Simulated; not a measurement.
Starting structure for CH3 on the (000-1) surface of 4H silicon carbide (H on every top atom; a constructed slab, bottom: 1 H on 1 bottom sites), one in a cell of 33 Å², started at the site 'top H'.

Host crystal: 4H silicon carbide, with a band gap (PBE, scalar-relativistic without spin-orbit coupling).

```xyz
44
Lattice="6.1882 0.0000 0.0000 -3.0941 5.3591 0.0000 0.0000 0.0000 30.0000" Properties=species:S:1:pos:R:3 pbc="T T T"
Si     1.5470     0.8932    11.0627
Si     0.0000     3.5727    11.0627
Si     4.6411     0.8932    11.0627
Si     3.0941     3.5727    11.0627
C      0.0000     0.0000    11.6969
C     -1.5470     2.6796    11.6969
C      3.0941     0.0000    11.6969
C      1.5470     2.6796    11.6969
Si     0.0000     0.0000    13.5908
Si    -1.5470     2.6796    13.5908
Si     3.0941     0.0000    13.5908
Si     1.5470     2.6796    13.5908
C      0.0000     1.7864    14.2214
C     -1.5470     4.4659    14.2214
C      3.0941     1.7864    14.2214
C      1.5470     4.4659    14.2214
Si     0.0000     1.7864    16.1229
Si    -1.5470     4.4659    16.1229
Si     3.0941     1.7864    16.1229
Si     1.5470     4.4659    16.1229
C      0.0000     0.0000    16.7613
C     -1.5470     2.6796    16.7613
C      3.0941     0.0000    16.7613
C      1.5470     2.6796    16.7613
Si     0.0000     0.0000    18.6561
Si    -1.5470     2.6796    18.6561
Si     3.0941     0.0000    18.6561
Si     1.5470     2.6796    18.6561
C      1.5470     0.8932    19.2525
C      0.0000     3.5727    19.2525
C      4.6411     0.8932    19.2525
C      3.0941     3.5727    19.2525
H      1.5470     0.8932     9.5626
H      0.0000     3.5727     9.5626
H      4.6411     0.8932     9.5626
H      3.0941     3.5727     9.5626
H      1.5470     0.8932    20.3584
H      0.0000     3.5727    20.3584
H      4.6411     0.8932    20.3584
H      3.0941     3.5727    20.3584
C      1.5470     0.8932    21.4384
H      2.5770     0.8932    21.8084
H      1.0320     1.7852    21.8084
H      1.0320     0.0012    21.8084
```

These are PBE (plane waves to 420 eV, PAW) values and carry that method's errors.

Model: 44-atom slab, 10.8 Å thick at the start with caps and adatoms under the adsorbate (thin: gaps and levels are the slab's own), 4x4x1 mesh, Fermi-Dirac 0.01 eV, dipole correction, 20 atoms held, the rest relaxed; held to the start's symmetry, so lower structures may exist; spin-polarised, no spin-orbit, no U, no dispersion correction. Held atoms (counted from 1): 1, 2, 3, 4, 5, 6, 7, 8, 9, 10, 11, 12, 13, 14, 15, 16, 33, 34, 35, 36.

Q: Which atoms move most when this structure relaxes, how far, and what energy is gained?

A: the energy falls by 2.13 eV; the adsorbate took H from the surface and left as CH4. The run ends with a moment of 1.0 μB a cell. At the end no host atom lies within bonding distance. In PBE it is, or lies within 0.03 eV of, the lowest of the starts that converged. Moves over a fifth of the largest (Å, atoms counted from 1):

```
atom     Δx     Δy    Δz
----  -----  -----  ----
C41    0.00   0.00  1.69
H42    0.00  -0.06  1.69
H43    0.05   0.03  1.69
H44   -0.05   0.03  1.69
H37    0.00   0.00  1.68
```

Path of the relaxation:

| step | E − E_final (eV) |
|---|---|
| 1 | 2.127 |
| 3 | 0.616 |
| 4 | 0.333 |
| 6 | 0.092 |
| 8 | 0.016 |
| 10 | 0.002 |
| 11 | 0.000 |
| 13 | 0.000 |
